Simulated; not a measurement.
# Step by step: reaction energy

This concerns the reaction energy. Reaction: 2 B6P (R-3m) → 2 BP (zinc blende) + 10 B (R-3m). A negative value means that the right-hand side lies lower.

BP (zinc blende, F-43m), 2 atoms in the cell. Conventional cell: a = b = c = 4.548 Å, α = β = γ = 90.00°.

B6P (R-3m), 14 atoms in the cell; this is a cell whose start was taken from, or built on, an entry of a structure database, and that this text hasn't matched to a measured one. Conventional cell: a = 5.994 Å, b = 5.994 Å, c = 11.851 Å, α = 90.00°, β = 90.00°, γ = 120.00°.

Method: PAW, neutral cells at 0 K with nuclei at rest, on structures from PBE. The program runs with its default PAW set. Other levels take these structures. The lattices are those relaxed with PBE, so at other levels the solids can be strained, which adds to the spread. A D4 dispersion term was computed beside r2SCAN and is taken off here; RPBE was run without one.

Total energies of the cells in eV, at zero smearing width. They compare only within one column; the weights balance every element.

```json
[
 {"cell": "BP (zinc blende)", "atoms": "2", "weight": "+12/5", "r2SCAN": "-916.68669", "RPBE": "-916.75293"},
 {"cell": "B (R-3m)", "atoms": "12", "weight": "+1", "r2SCAN": "-1878.64446", "RPBE": "-1884.05649"},
 {"cell": "B6P (R-3m)", "atoms": "14", "weight": "−6/5", "r2SCAN": "-3401.53606", "RPBE": "-3406.01327"}
]
```

r2SCAN: 12/5 × (-916.68669) + (-1878.64446) − 6/5 × (-3401.53606) = 3.151 eV; dividing by 6/5 gives 2.63 eV.

RPBE: 12/5 × (-916.75293) + (-1884.05649) − 6/5 × (-3406.01327) = 2.952 eV; dividing by 6/5 gives 2.46 eV.

What follows from the r2SCAN value: Per mole of the reaction as written, 2.626 eV × 96.485 = 253.4 kJ.
